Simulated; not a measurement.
# Hf interstitial (HfSiO4 (I4_1/amd) host)

These are PBE, PAW (plane waves to 420 eV) values and carry that method's errors. Cell: 96 sites, √2×√2×2 of the conventional tetragonal cell; final energies on a 2×2×2 shifted mesh. Site at the start: void with 4O nearest, no. 1. Finite-size correction: monopole term and site-potential alignment. Dielectric constants: PBE linear response of the host. Host gap at this level: 5.31 eV. Finite-size and sampling errors can reach tenths of an eV here. PBE underestimates the host's gap, which shifts levels and can delocalise carriers. Spin–orbit coupling is left out, which matters for these heavy elements. Each state is the lowest found from its start.

Formation energies E_f are given with the Fermi level at the valence-band maximum. Chemical conditions: Hf-rich (Δμ(Hf) = -1.93 eV, bounded by monoclinic HfO2; only phases computed here count, gases as isolated molecules at 0 K); O-rich (Δμ(Hf) = -10.38 eV, bounded by monoclinic HfO2; only phases computed here count, gases as isolated molecules at 0 K); Si-rich (Δμ(Hf) = -1.93 eV, bounded by monoclinic HfO2; only phases computed here count, gases as isolated molecules at 0 K). Reference phases: Hf: hcp Hf.

The name describes the start; the neighbours show where the added atom ended.

```json
[
 {"charge": "+4", "moment (μB)": "not spin-polarised", "largest move off a lattice site (Å)": "0.39", "neighbours of the added atom at the end (Å)": "O 2.01, O 2.01, O 2.06, O 2.06, O 2.10, O 2.11", "image correction with alignment (eV)": "4.15", "E_f, Hf-rich (eV)": "-3.76", "E_f, O-rich (eV)": "4.69", "E_f, Si-rich (eV)": "-3.76"},
 {"charge": "+3", "moment (μB)": "1.0", "largest move off a lattice site (Å)": "0.50", "neighbours of the added atom at the end (Å)": "O 2.03, O 2.07, O 2.09, O 2.11, O 2.22, O 2.26", "image correction with alignment (eV)": "2.64", "E_f, Hf-rich (eV)": "-1.63", "E_f, O-rich (eV)": "6.81", "E_f, Si-rich (eV)": "-1.63"},
 {"charge": "+2†", "moment (μB)": "not spin-polarised", "largest move off a lattice site (Å)": "0.54", "neighbours of the added atom at the end (Å)": "O 2.10, O 2.12, O 2.14, O 2.15, O 2.29, O 2.33", "image correction with alignment (eV)": "1.49", "E_f, Hf-rich (eV)": "–", "E_f, O-rich (eV)": "–", "E_f, Si-rich (eV)": "–"}
]
```

† Not settled in this cell, so no level is given: charge +2: carriers not clearly localised.

Transition levels above the valence-band maximum: ε(+4/+3) = 2.12 eV. With a charge missing or unsettled, these needn't be thermodynamic levels.

Flagged in the runs: a doubtful potential alignment, a host whose relaxation on this sampling wasn't shown to rest, a strain field that reaches the edge of the cell.
